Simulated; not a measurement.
Unnamed-code run on CdSe (P6_3mc, 4 atoms in the cell): self-consistent single point.

Computed with HSE06, harder PAW files (source: dft) made with PBE (plane waves; the unnamed code).

```yaml
crystal:
  lattice:
    - [4.40215, 0.00000, 0.00000]
    - [-2.20108, 3.81238, 0.00000]
    - [0.00000, 0.00000, 7.18130]
  atoms:
    - { symbol: Cd, position: [0.66667, 0.33333, 0.49995] }
    - { symbol: Cd, position: [0.33333, 0.66667, 0.99995] }
    - { symbol: Se, position: [0.66667, 0.33333, 0.87591] }
    - { symbol: Se, position: [0.33333, 0.66667, 0.37591] }
```

Reference input (self-consistent single point, DFT, HSE06, plane waves, default PAW files made with PBE): basis.ecutwfc = 420 eV; kpoints.mp_grid.grid = 5 5 2; hamiltonian.xc = hse06; hamiltonian.pseudopotentials = {kind: paw} (the program's default PAW files); scf.occupations.method = fixed. This run's input differs from it in these lines:

Unnamed-code input:
```diff
@@ -11,4 +11,2 @@
     - { symbol: Se, position: [0.333333, 0.666667, 0.375910] }
-basis:
-  ecutwfc: 420.0 eV
 kpoints:
@@ -17,3 +15,3 @@
   xc: hse06
-  pseudopotentials: { kind: paw }
+  pseudopotentials: { kind: paw, source: dft }
 scf:
```

The program printed (abridged):

```
   [... inner SCF lines left out ...]
SCF 1 stopped early in 6 iterations: F = -27452.565995 eV  dr2 = 1.03e-5
Functional: x = pbe(κ = 0.804, μ = 0.2195149727645171) + 0.25 (exact − pbe) at short range (hse, ω = 0.20786987370883472 Å⁻¹), c = pbe(β = 0.06672455060314922); HSE06 as pw.x's `hse` composes it (authors' and Libxc's form: `xc: wpbeh`)
Exchange kernel: α = 0.2500, screened, ω = 0.2079 Å⁻¹, Wigner–Seitz truncation, v(0) = 1037.7798 eV·Å³, q-mesh 5×5×2, nearest image of the exchange supercell L = 14.36 Å, pair-density grid 24×24×36, without the augmentation charges, whose exchange [...]
SCF 2 stopped early in 7 iterations: F = -27463.154869 eV  dr2 = 1.80e-6
hybrid outer 1: dexx = +2.207e-2 eV, tail = 5.54e-5 eV
Exchange kernel: α = 0.2500, screened, ω = 0.2079 Å⁻¹, Wigner–Seitz truncation, v(0) = 1037.7798 eV·Å³, q-mesh 5×5×2, nearest image of the exchange supercell L = 14.36 Å, pair-density grid 24×24×36, without the augmentation charges, whose exchange [...]
SCF 3 converged in 5 iterations: F = -27463.155464 eV  dr2 = 4.20e-10
hybrid outer 2: dexx = +1.060e-6 eV, tail = 2.64e-8 eV, Δε = 8.01e-3 eV (about 1.94e-4 eV left of the loop's levels), ΔF = 1.74e-3 eV/Å (tail 5.93e-4)
hybrid SCF converged: 2 outer / 12 inner (+6 warm-up), last move |dexx| = 1.06e-6 eV, tail = 2.64e-8 eV
Stability not checked (fock_operator)
Free energy (F): -27463.155464 eV
Frozen-core exchange: fock
Internal energy: -27463.155464 eV  (E = F + TS)
E sigma→0 (E₀):  -27463.155464 eV
Fermi energy:    6.241874 eV
--- Forces (eV/Å), atoms counted from 1 ---
  atom   1  Cd    -0.00000000     0.00000000     0.00320907
  atom   2  Cd     0.00000000    -0.00000000     0.00320907
  atom   3  Se     0.00000000     0.00000000    -0.00328983
  atom   4  Se    -0.00000000    -0.00000000    -0.00328983
--- Stress (GPa, compression-positive) ---
       -1.706438       0.000000       0.000000
        0.000000      -1.706438      -0.000000
       -0.000000       0.000000      -1.821134
  P = ⅓ Tr σ = -1.7447 GPa (-17.447 kbar)
  The stress holds the Pulay correction. Without it, at fixed plane waves, as pw.x and ABINIT print it: P = -1.7528 GPa
```

The run converged, with 18 iterations in all over 3 SCF loops. Against the reference run the pressure hardly changes (-1.76 to -1.74 GPa), the largest force stays at 0.003 eV/Å and the gap on the mesh moves little (1.436 to 1.433 eV). The full log also holds: “WARN basis.ecutwfc = 580 eV, the default”.

The starting cell comes from a database of computed structures (which also holds hypothetical and non-ambient phases and stackings), without a prior relaxation at this level. Its lattice was rescaled by a random factor within 2.5 % of one. The unnamed code's pressure includes its estimate of the finite-basis (Pulay) stress.

Cost on one core of a shared machine: roughly 3 min.
